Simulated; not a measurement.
## Hypothetical P6_422 BAs: pressure series

Consider BAs (space group P6_422, No. 181; a = 3.429 Å, c = 7.403 Å; a hypothetical phase, not in the database extracts checked).

Cell and atoms are relaxed at each pressure.

Levels (PAW): PBEsol (420 eV, spin-orbit coupling left out); HSE06 (420 eV, no SOC).

Band gaps by level, all at the geometries relaxed with PBEsol:

```
case               PBEsol       HSE06
----------------  -------  ----------
base              0.31 eV     0.90 eV
pressure −2 GPa   0.35 eV     0.95 eV
pressure −1 GPa   0.33 eV  (withheld)
pressure 0.3 GPa  0.30 eV     0.90 eV
pressure 0.7 GPa  0.30 eV  (withheld)
pressure 5 GPa    0.22 eV  (withheld)
pressure 7.5 GPa  0.17 eV     0.76 eV
pressure 10 GPa   0.13 eV     0.72 eV
```

Q: Some entries are withheld; estimate them.

A: 
- pressure −1 GPa, HSE06: 0.93 eV
- pressure 0.7 GPa, HSE06: 0.89 eV
- pressure 5 GPa, HSE06: 0.81 eV

Single points use the geometry relaxed with PBEsol. HSE06 was sampled on its mesh, a few special points and the semilocal edge points, so its gap is an upper bound. Load acts through the strain it causes; cell and atoms are relaxed under it. Stability against distortions was not tested. No other phases were tried under pressure. The base started in P3_121 and relaxed to P6_422 at this level. A zero or small gap of BAs under pressure 0.7 GPa, BAs under pressure 5 GPa, BAs under pressure 7.5 GPa and BAs under pressure 10 GPa can be the functional's error rather than a property of the material.
